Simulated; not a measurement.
# Mg2Sn: energy against strain

Mg2Sn (antifluorite, Fm-3m, 24.660 Å³/atom and stress up to 0.01 GPa in the relaxed cell) under an equal strain ε in the (001) plane with the normal axis free, as in a coherent film. LDA in a plane-wave DFT program (PAW, default set), 420 eV, 15×15×15 Γ-centred mesh, Fermi-Dirac smearing 0.10 eV; ions are relaxed, or left where forces stay under 0.02 eV/Å, within the symmetry of each cell.

Here s stands for strain and y for E less E0.

| strain (%) | E less E0 (meV/atom) |
|---|---|
| -3.00 | ? |
| -1.50 | 3.20 |
| -1.00 | 1.39 |
| -0.50 | 0.34 |
| 0.00 | 0.00 |
| 0.50 | 0.35 |
| 1.00 | 1.37 |
| 1.50 | 3.01 |

Taking a parabola for y over the 7 complete rows: Least squares gives y = 0.000 - 0.0429·s + 1.3800·s². Residuals (row less fit): 0.031, -0.033, -0.026, 0.000, 0.026, 0.033, -0.031; standard error 0.037 (degrees of freedom: 4). The quadratic coefficient over the volume, 1.3800 meV × 10⁴ × 0.1602 / 24.660 Å³, is the biaxial elastic modulus of this plane = 90 ± 1 GPa (± standard error of the fit, which holds the terms cut off).

**Question.** Estimate the missing y (s = -3.00); what did the run itself give?

**Answer.** y = 0.000 - 0.0429 × (-3.0) + 1.3800 × (-3.0)² = 12.549 meV/atom. The calculation gives 13.42 meV/atom, 0.871 meV/atom above the prediction (6.5 % of the range of y in the table). The row lies outside the fitted rows, so this is an extrapolation. From the scatter of the fitted rows alone, a prediction at this place has a standard error of 0.141 meV/atom, so the miss is 6.2 times that.

A polynomial of degree 3 through the 12 other runs of the series gives 13.42 there, so most of the miss is curvature that the fit leaves out. This level leaves no gap over 0.05 eV at strain -3.00, -1.50, -1.00, -0.50, 0.00, 0.50, 1.00, 1.50 %. Rows are the converged runs of the series near zero and its far end; series whose fitted rows scatter by over a few per cent of the range, as at a crossing or softening among them, aren't shown in this form, nor equations of state whose B0' disagrees with the runs' pressures. Most that stay on the fit to the last digits aren't either.
